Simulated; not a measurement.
Consider NbN in the rock salt structure (space group Fm-3m, No. 225; a = 4.3800 Å).

Perturbation: Ta takes the place of Nb on all its sites; the structure is relaxed again.

Levels (PAW, earlier PAW set): PBEsol (420 eV, without spin-orbit coupling); r2SCAN (500 eV, spin-orbit coupling left out).

The geometry is relaxed with PBEsol.

- PBEsol pressure: 0.0 GPa

With r2SCAN at the same geometry, the pressure goes from zero to 5.3 GPa.

Single points use the geometry relaxed with PBEsol. Their cutoffs differ, which shifts pressures a little. No phonon test of stability was made. The final runs are not spin-polarised. This is not the structure that TaN has at room temperature and ambient pressure.
